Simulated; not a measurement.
System: interstitial Mg in rock-salt MgO (charge state +2). The step: several atoms move together, Mg the farthest; the atom moves 2.12 Å along (0.50, 0.00, 0.00) of the unit cell; the moving atom starts with neighbours 4 Mg at 2.30; 4 O at 1.86 Å and ends with 4 Mg at 2.30; 4 O at 1.86 Å. DFT values are from the program (plane-wave PAW, 420 eV unless said) in a cell of 64 host sites, spin-restricted, static, with no finite-size correction. The charge state is imposed; whether it is stable for some Fermi level was not computed. Sites that were not tried may lie lower. For the PBE band: the saddle point's order was not checked, and it lies on a symmetry element of the cell, where a band can be held.

| Level | Forward barrier (eV) | Cost of the band or of the saddle's single point |
|---|---|---|
| CHGNet universal potential (has no charge state), its own band | 1.00 | - |
| PBE, the Γ point alone, band relaxed | 1.16 | about 6 core-minutes (a rough figure) |
| PBE, a 2×2×2 k-point mesh shifted by half a step, same geometries | 1.18 | about 2.3 core-minutes (a rough figure) |
| r2SCAN at 500 eV, the Γ point alone, same geometries | (withheld) | about 50 core-seconds (a rough figure) |

**Question.** Some entries are withheld; supply them.

**Answer.** 
- r2SCAN at 500 eV, the Γ point alone, same geometries, Forward barrier (eV): 1.24

The program is a first-principles code.
